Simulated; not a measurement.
# (SiC)5/(AlN)1 wurtzite (11-20) superlattice on AlN (SiC held in this type, which need not be the stable form)

A (11-20) superlattice of 5 layers of SiC and 1 of AlN (both in the wurtzite type), in-plane lattice that of AlN; the cell holds Si10C10Al2N2 (SiC held in this type, which need not be the stable form).

Method: PBE (plane waves to 420 eV, PAW). Spin–orbit coupling is left out; PBE gaps are too small against experiment. Its k-point mesh 5×5×3, Fermi–Dirac width 0.01 eV.

```
Item                                                                                              Value
----------------------------------------------------------------------  -------------------------------
period                                                                                           9.28 Å
in-plane lattice vector                                                                         5.422 Å
strain of bulk SiC held on this lattice, in plane and along the normal  +1.24 and -1.11 %, then -0.13 %
PBE gap of the superlattice over the mesh and listed points off it                              2.66 eV
```

```xyz
24
Lattice="5.4218 0.0000 0.0000 0.0000 5.0182 0.0000 0.0000 0.0000 9.2780" Properties=species:S:1:pos:R:3 pbc="T T T"
Si    -0.0243     0.0056     0.0090
C     -0.0312     1.8669     0.0385
Si     3.6388     2.5147     0.0090
C      3.6457     4.3760     0.0385
Si     2.7250    -0.0231     1.5424
C      2.6900     1.8738     1.5226
Si     0.8895     2.4860     1.5424
C      0.9245     4.3829     1.5226
Si     0.0043    -0.0153     3.0854
C     -0.0097     1.8803     3.0854
Si     3.6102     2.4938     3.0854
C      3.6242     4.3894     3.0854
Si     2.7250    -0.0231     4.6285
C      2.6900     1.8738     4.6483
Si     0.8895     2.4860     4.6285
C      0.9245     4.3829     4.6483
Si    -0.0243     0.0056     6.1619
C     -0.0312     1.8669     6.1324
Si     3.6388     2.5147     6.1619
C      3.6457     4.3760     6.1324
Al     2.7066     0.0284     7.7245
N      2.7880     1.9811     7.7245
Al     0.9079     2.5375     7.7245
N      0.8265     4.4901     7.7245
```
